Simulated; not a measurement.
An input for the program (PBEsol) and the part of its output that reports the quasi-harmonic study. Lengths are of the primitive cell.

Input:
```yaml
crystal:
  lattice:
    - [2.7954615511, 0.0, 0.0]
    - [0.0, 2.7954615511, 0.0]
    - [0.0, 0.0, 4.0405757505]
  atoms:
    - { symbol: Al, position: [0.5, 0.5, 0.5] }
    - { symbol: Ti, position: [0.0, 0.0, 0.0] }
kpoints:
  mp_grid: { grid: [12, 12, 9] }
hamiltonian:
  xc: pbesol
  pseudopotentials: { kind: paw }
scf:
  occupations: { method: methfessel_paxton, width: 0.15 }
phonons:
  method: dfpt
  qmesh: [3, 3, 3]
  temperatures: { t_max: 1000, t_step: 25 }
  thermal_expansion: {}
checkpoint:
  write: run
```

```
--- Thermal expansion: 18 cells in 3 rounds, 0 GPa ---
  no lower state was reached at cell 6; its state was not examined: fill_not_monotonic
  without vibrations: a 2.79778, b 2.79778, c 4.02969 Å, V 31.5426 Å³, B 120.58 GPa
  at 0 K: a 2.80366, b 2.80366, c 4.03536 Å, V 31.7200 Å³, B 118.79 GPa
  zero-point expansion: a +0.210, b +0.210, c +0.141, V +0.562 %
      T/K        a/Å        b/Å        c/Å       V/Å³ | expansion of a, b, c, V (1e-6/K)   | that of V in the mean from 25 °C | C_P, C_V (J/mol K of the cell) | B_T, B_S (GPa)
     0.00    2.80366    2.80366    4.03536    31.7200 |    0.00    0.00    0.00    0.00 |   16.88 |     0.000     0.000 |   118.79   118.79
   100.00    2.80430    2.80430    4.03516    31.7329 |    6.35    6.35   -0.05   12.66 |   23.34 |    21.356    21.320 |   118.44   118.64
   200.00    2.80685    2.80685    4.03579    31.7956 |   10.94   10.94    2.79   24.67 |   27.09 |    39.903    39.630 |   117.17   117.98
   298.15    2.81012    2.81012    4.03712    31.8804 |   12.61   12.61    3.75   28.98 |       - |    46.279    45.723 |   115.69   117.09
   375.00    2.81294    2.81294    4.03833    31.9538 |   13.39   13.39    3.97   30.75 |   29.96 |    48.799    48.018 |   114.48   116.34
   475.00    2.81682    2.81682    4.03994    32.0548 |   14.18   14.18    3.95   32.30 |   30.94 |    50.884    49.804 |   112.86   115.31
   575.00    2.82092    2.82092    4.04149    32.1605 |   14.90   14.90    3.69   33.49 |   31.74 |    52.370    50.981 |   111.21   114.24
   675.00    2.82523    2.82523    4.04290    32.2701 |   15.63   15.63    3.26   34.52 |   32.44 |    53.577    51.864 |   109.53   113.15
  stiffness (GPa) against the strains that keep the symmetry, 3 along the crystal's axis
    without vibrations: C11 + C12 272.32, C13 88.39, C33 187.09
  the static fit leaves 0.001 meV an atom of the energies and, of the stresses, 0.002 GPa of each cell's largest along a strain (root mean squares over the cells), whose Pulay part it has at -0.011 GPa
  vibrations' free energy: its fit leaves 0.0020 meV an atom at the most
  the electrons' free energy at temperature is in it; its fit leaves 0.0040 meV an atom at the most
  free energies summed between the sampled wave vectors
  estimated error of the fitted expansion in any direction: up to 2.459e-6/K, at 1000 K (an estimate, not a bound: it was exceeded on models of known expansion)
  by sums over the sampled wave vectors an expansion of the volume parts by up to 0.69e-6/K
  by a static energy of one degree less an expansion of the volume parts by up to 0.04e-6/K
  the FFT grids of the static calculations differ: 20 × 20 × 30, 24 × 24 × 30
```

Warnings of the run: phonon_interpolation_lacks_dipole_term, thermal_expansion_settings.

Cost: around 2.1 core-hours (rough).

No phase change or melting is allowed for: the numbers belong to this structure as given.

The PAW data sets were generated under PBE and serve the other functionals too.

The program is a first-principles code.
